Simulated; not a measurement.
CdCO3 (R-3c, No. 167) was calculated with r²SCAN+rVV10 (plane waves, PAW).

Run with plane-wave cutoff 560 eV, 8×8×8 k mesh, Fermi–Dirac smearing 0.01 eV, scalar-relativistic PAW data made under PBE.

Cell (relaxed at this level):

```xyz
10
Lattice="2.4684 1.4251 5.3684 -2.4684 1.4251 5.3684 0.0000 -2.8502 5.3684" Properties=species:S:1:pos:R:3 pbc="T T T"
Cd     0.0000     0.0000     8.0526
Cd     2.4684     1.4251     5.3684
O     -1.8255    -0.3116     6.7105
O      1.8255     0.3116     9.3947
O      0.6429     1.7367     6.7105
O     -0.6429    -1.7367     9.3947
O      1.1826    -1.4251     6.7105
O     -1.1826     1.4251     9.3947
C      0.0000     0.0000    12.0789
C      0.0000     0.0000     4.0263
```

Problem. Estimate the band gap that the calculation returns.

Solution. 
* **band gap**: 3.49 eV (on the SCF k mesh)

Spin–orbit coupling is not included.

Static lattice: no zero-point or thermal effects.

The program is a quantum-chemistry and plane-wave code.
